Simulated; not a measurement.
Input of the mobility step, PBEsol, finite-displacement electron-phonon coupling, linearised Boltzmann equation, C (Fd-3m). Condition of this run: supercell 5x5x5, k mesh 10x10x10.

Input:
```
crystal:
  lattice:
    - [0.0, 1.7769040303, 1.7769040303]
    - [1.7769040303, 0.0, 1.7769040303]
    - [1.7769040303, 1.7769040303, 0.0]
  atoms:
    - { symbol: C, position: [0.0, 0.0, 0.0] }
    - { symbol: C, position: [0.25, 0.25, 0.25] }
kpoints:
  mp_grid: { grid: [10, 10, 10] }
hamiltonian:
  xc: pbesol
  pseudopotentials: { kind: paw }
scf:
  occupations: { method: fixed }
phonons:
  supercell: [5, 5, 5]
  carrier_mobility: { temperatures: [150, 200, 250, 300, 350, 400, 500, 600] }
```

An excerpt of its output:

```
--- Carrier mobility (electrons): potentials and phonons of a 5×5×5 supercell ---
  scattering by the run's harmonic phonons alone; scattering by impurities, by other carriers and their screening is left out, and so is spin–orbit coupling
  band edge at 17.5201 eV
  valley at (0.0000 0.3689 0.3689), 6 points alike, 0.00 meV above the edge
  a displaced site's charge and quadrupole, each over the dielectric constant: up to 0.000 e and 0.224 e·Å; the charges' sum missed by 0.049 e
  the run chose the mesh 122×122×122 (1.5 steps from a valley's bottom to the thermal energy of 150 K, as the couplings on a denser one leave too little of the memory); type phonons.carrier_mobility.mesh for another
  mobility, cm²/(V·s), of a tensor a third of its trace; what the velocities' spread within the cells of the mesh adds; mean energy transported, in kT; Lorenz number, in (k/e)²:
           mesh  steps/k_T     T (K)         cm⁻³     solution         MRTA        SERTA  in cells    energy    Lorenz
    122×122×122       1.46    150.00          few     5.5263e3     5.4830e3     5.3364e3    7.96 %     1.961     1.904
    122×122×122       1.68    200.00          few     3.4445e3     3.4292e3     3.3366e3    6.02 %     1.958     1.845
    122×122×122       1.88    250.00          few     2.3383e3     2.3293e3     2.2687e3    4.81 %     1.941     1.720
    122×122×122       2.06    300.00          few     1.6493e3     1.6431e3     1.6034e3    3.99 %     1.914     1.564
    122×122×122       2.23    350.00          few     1.1900e3     1.1854e3     1.1595e3    3.40 %     1.879     1.411
    122×122×122       2.38    400.00          few     8.7571e2     8.7228e2     8.5535e2    2.97 %     1.839     1.283
    122×122×122       2.66    500.00          few     5.0482e2     5.0286e2     4.9534e2    2.41 %     1.759     1.127
    122×122×122       2.91    600.00          few     3.1590e2     3.1477e2     3.1112e2    2.06 %     1.696     1.079
       61×61×61       0.73    150.00          few     5.9871e3     5.9363e3     5.9105e3   31.09 %     1.867     1.884
       61×61×61       0.84    200.00          few     3.6227e3     3.6041e3     3.5800e3   24.09 %     1.893     1.848
       61×61×61       0.94    250.00          few     2.4158e3     2.4052e3     2.3858e3   19.42 %     1.898     1.731
       61×61×61       1.03    300.00          few     1.6837e3     1.6767e3     1.6623e3   16.10 %     1.887     1.574
       61×61×61       1.11    350.00          few     1.2058e3     1.2008e3     1.1906e3   13.71 %     1.861     1.418
       61×61×61       1.19    400.00          few     8.8315e2     8.7950e2     8.7245e2   11.96 %     1.828     1.288
       61×61×61       1.33    500.00          few     5.0657e2     5.0455e2     5.0128e2    9.64 %     1.755     1.128
       61×61×61       1.46    600.00          few     3.1631e2     3.1515e2     3.1358e2    8.21 %     1.694     1.079
  SERTA leaves out what is scattered into a state
  not converged in the mesh: from the mesh of half the divisions the mobility moves by up to 8.34 %; 8.0 % of it stand in the velocities' spread within the cells; MRTA moves by up to 8.27 %; SERTA moves by up to 10.76 % and is not to be used
  the changes of the potential over all sites missed a rigid shift's by 0.00 % (the site terms' by 0.48 %)
  the long waves of the potentials, up to 0.612 1/Å, are read off 3 elongated supercells
  the phonons are corrected at the wavevectors of the elongated supercells: the repeat alone misses a frequency there by up to 0.69 %, and what leaves one of them out by up to 0.72 %
```

Scattering by harmonic phonons alone: no impurities, screening or carrier-carrier scattering, bands fixed at 0 K. From a coarser fine mesh the mobilities move by up to 8.3 %, most at 150 K. The mesh was bound by memory.
